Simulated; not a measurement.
The starting structures come from a database of crystals and need not be the phases stable at ambient conditions.

Evanescent states of InAg(PS3)2 (P-31c, not sure to be the ambient phase, 20 atoms a cell, 21.0 Å³ an atom) along the normal of (001)

All values below come from r2SCAN (plane waves, PAW).

The gap is the functional's own, uncorrected, and κ follows it; spin-orbit coupling is left out. Mid-gap values are interpolated between the computed energies.

Energies count from the valence-band top; κ is the least over a 6×6 mesh across the current.

```csv
E (eV),κ (1/Å),where
0.04,0.167,off Γ
0.12,0.199,off Γ
0.20,0.224,off Γ
0.28,0.245,off Γ
0.36,0.255,Γ
0.44,0.249,Γ
0.52,0.242,Γ
0.60,0.235,Γ
0.68,0.227,Γ
0.76,0.217,Γ
0.84,0.207,Γ
0.92,0.195,Γ
1.00,0.182,Γ
1.08,0.167,Γ
1.16,0.148,Γ
1.24,0.126,Γ
1.32,0.095,Γ
1.40,0.043,Γ
```

**Question.** How thick must the barrier be to attenuate the transmission by 10^8 when the electrodes' Fermi level lies at 0.04 eV, and what attenuation does that film give at 0.12 eV?

**Answer.** d = 8 ln 10 / (2 × 0.167) = 55.2 Å. At 0.12 eV it gives 8 × 0.199/0.167 = 9.5 decades.
